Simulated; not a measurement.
# Worked sum: surface energy of the Pb(111) slab, the mean of its two faces

Subject: the surface energy of the Pb(111) slab, the mean of its two faces. Reaction: 9 Pb (fcc) → cell A.

A: a slab of Pb (fcc, Fm-3m) cut along (111), 9 atoms, hexagonal cell of 3.51 Å (10.6 Å²), symmetry P-3m1, 22.7 Å thick under 16 Å of vacuum, in-plane vectors held at the crystal's; planes from bottom to top: Pb × 9; all atoms within 0.5 Å of the crystal's sites, so no reconstruction; spin state with PBE: run without spin.

Setting: static, neutral cells (PAW) whose structures rest at the PBE+D3(BJ) level. The program runs with its default PAW set. Other levels take these structures. The lattices are those relaxed with PBE+D3(BJ), so at other levels the solids can be strained. The runs are scalar-relativistic, without spin-orbit coupling.

Total energies of the cells in eV, at zero smearing width. They compare only within one column; the weights balance every element.

| cell | atoms | weight | r2SCAN+D4 |
|---|---|---|---|
| A: Pb(111) slab | 9 | +1 | -107288.39575 |
| Pb (fcc) | 1 | −9 | -11920.99073 |

r2SCAN+D4: (-107288.39575) − 9 × (-11920.99073) = 0.5209 eV; dividing by 2 × 10.649 Å² and converting at 16.022 J/m² per eV/Å² gives 0.39 J/m².
